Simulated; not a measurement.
## TlBiS2: response to strain

Start from TlBiS2 (space group R-3m, No. 166; a = 4.085 Å, c = 21.696 Å (hexagonal axes)).

Strains are applied to the cell and any free atomic positions relax.

Level of theory: PBEsol (plane waves to 420 eV, PAW, scalar-relativistic without spin-orbit coupling).

```tsv
isotropic strain (%)	band gap (eV)
0	0.15
0.6	?
1.2	0.28
1.8	0.34
2.4	0.39
3	0.45
```

Task: Fit E_g = E₀ + Dε (ε in %) to the rows shown and predict the withheld row.

Result: Least squares on the printed values gives E₀ = 0.16 eV, D = 99.3 meV per % of strain (largest residual 0.01 eV); this predicts 0.21 eV, and the run gives 0.22 eV, in agreement.

With Bi and Tl present, leaving out spin-orbit coupling can change the band edges. Whether these cells are dynamically stable was not tested. A zero or small gap of TlBiS2 can be the functional's error rather than a property of the material.

The program is a quantum-chemistry and plane-wave code.
